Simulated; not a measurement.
For GaSe (P-6m2, No. 187), PBE-D3(BJ) (plane waves, PAW) gives:

| Property | Value |
|---|---|
| lattice parameter a | 3.772 Å |
| c axis length | 15.864 Å |
| cohesive energy | 3.49 eV/atom |

**Question.** What does r²SCAN (PAW) give for the same quantities?

**Answer.** 
- lattice constant a: 3.772 Å (hardly moves)
- lattice parameter c: 16.670 Å (goes up by 5.1 %)
- cohesive energy: 3.38 eV/atom (falls by 0.11 eV/atom)

Changes are worked out from the printed values.

Unless a cell is named, each level is at its own relaxed cell (PBE-D3(BJ) 24.44, r²SCAN 25.68 Å³/atom).

Caveats: for a layered or molecular solid the relaxed cell lies over 5 % above the published volume, where the minimum can be shallow (r²SCAN); the cell comes from a level without a dispersion term, which matters for the spacing of layers, chains or molecules (r²SCAN). The program's density-functional and Hartree–Fock values are scalar-relativistic unless marked +SOC, with PAW data made under PBE.
